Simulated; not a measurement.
F on the 1x1 (100) surface of rock-salt TiC (cut with top plane C + Ti), one in a 2x2 cell, started at the site 'top Ti'

Host crystal: rock-salt TiC, a metal or without a clear band gap (PBE).

Level of theory: PBE (plane waves to 420 eV, PAW).

Set-up: 33 atoms, 6.6 Å thick at the start under the adsorbate (thin: gaps and levels are the slab's own); mesh 5x5x1; 0.1 eV smearing; dipole correction on; 16 atoms held, the rest relaxed; symmetry of the start imposed; no spin, no spin-orbit, no U, no dispersion correction. At the end it is bonded to Ti. In PBE it is, or lies within 0.03 eV of, the lowest of the starts that converged.

- adsorption energy against ½ F2(g): -2.83 eV
- work function of the top face: 6.13 eV
- change of the work function: 1.68 eV
- change of the step from the bottom to the top vacuum level, against the clean slab: 1.61 eV
- energy released by relaxation: 1.10 eV
- height of the binding atom over the mean of the host atoms within 0.3 Å of the top one: 1.987 Å
- nearest host atoms of the binding atom: Ti at 1.81 Å, C at 2.99 Å, C at 2.99 Å
- largest move of a host atom: 0.32 Å
- cost: about 6 core-minutes (a rough figure)

A negative adsorption energy means that the adsorbate is more stable on the surface than in its reference.
